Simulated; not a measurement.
```yaml
crystal:
  lattice:
    - [24.00000, 0.00000, 0.00000]
    - [0.00000, 24.00000, 0.00000]
    - [0.00000, 0.00000, 3.11990]
  atoms:
    - { symbol: Mo, position: [0.24541, 0.36867, 0.00000] }
    - { symbol: Mo, position: [0.24257, 0.50000, 0.00000] }
    - { symbol: Mo, position: [0.24541, 0.63133, 0.00000] }
    - { symbol: Mo, position: [0.30497, 0.30497, 0.50000] }
    - { symbol: Mo, position: [0.30129, 0.43505, 0.50000] }
    - { symbol: Mo, position: [0.30129, 0.56495, 0.50000] }
    - { symbol: Mo, position: [0.30497, 0.69503, 0.50000] }
    - { symbol: Mo, position: [0.36867, 0.24541, 0.00000] }
    - { symbol: Mo, position: [0.36894, 0.36894, 0.00000] }
    - { symbol: Mo, position: [0.36972, 0.50000, 0.00000] }
    - { symbol: Mo, position: [0.36894, 0.63106, 0.00000] }
    - { symbol: Mo, position: [0.36867, 0.75459, 0.00000] }
    - { symbol: Mo, position: [0.43505, 0.30129, 0.50000] }
    - { symbol: Mo, position: [0.43441, 0.43441, 0.50000] }
    - { symbol: Mo, position: [0.43441, 0.56559, 0.50000] }
    - { symbol: Mo, position: [0.43505, 0.69871, 0.50000] }
    - { symbol: Mo, position: [0.50000, 0.24257, 0.00000] }
    - { symbol: Mo, position: [0.50000, 0.36972, 0.00000] }
    - { symbol: Mo, position: [0.50000, 0.50000, 0.00000] }
    - { symbol: Mo, position: [0.50000, 0.63028, 0.00000] }
    - { symbol: Mo, position: [0.50000, 0.75743, 0.00000] }
    - { symbol: Mo, position: [0.56495, 0.30129, 0.50000] }
    - { symbol: Mo, position: [0.56559, 0.43441, 0.50000] }
    - { symbol: Mo, position: [0.56559, 0.56559, 0.50000] }
    - { symbol: Mo, position: [0.56495, 0.69871, 0.50000] }
    - { symbol: Mo, position: [0.63133, 0.24541, 0.00000] }
    - { symbol: Mo, position: [0.63106, 0.36894, 0.00000] }
    - { symbol: Mo, position: [0.63028, 0.50000, 0.00000] }
    - { symbol: Mo, position: [0.63106, 0.63106, 0.00000] }
    - { symbol: Mo, position: [0.63133, 0.75459, 0.00000] }
    - { symbol: Mo, position: [0.69503, 0.30497, 0.50000] }
    - { symbol: Mo, position: [0.69871, 0.43505, 0.50000] }
    - { symbol: Mo, position: [0.69871, 0.56495, 0.50000] }
    - { symbol: Mo, position: [0.69503, 0.69503, 0.50000] }
    - { symbol: Mo, position: [0.75459, 0.36867, 0.00000] }
    - { symbol: Mo, position: [0.75743, 0.50000, 0.00000] }
    - { symbol: Mo, position: [0.75459, 0.63133, 0.00000] }
```

Level of theory: PBE (plane waves to 420 eV, PAW). Mesh 1×1×20. No spin polarisation, so a magnetic state wasn't tested. Isolated but for its images some 11 Å away. A model structure. Only distortions within the start's symmetry and period were free. Values not marked SOC lack spin–orbit coupling. Buckling under compression is shut out by symmetry and the short period.

Say what this body is, and give its properties.

Bare Mo wire along [100], 37 atoms a period. An idealised model, cut from the bulk lattice.
| Item | Value |
|---|---|
| largest distance between nuclei across the axis | 13.75 Å |
| energy over the bulk Mo | +809 meV/atom |
| PBE gap | none (under 0.01 eV) |
| crossings of the Fermi level between Γ and the zone edge (49 points) | 20, each for both spins (ideal conductance 20 × 2e²/h) |
| work function (PBE) | 3.95 eV |
| axial stiffness dF/dε | 586 nN |
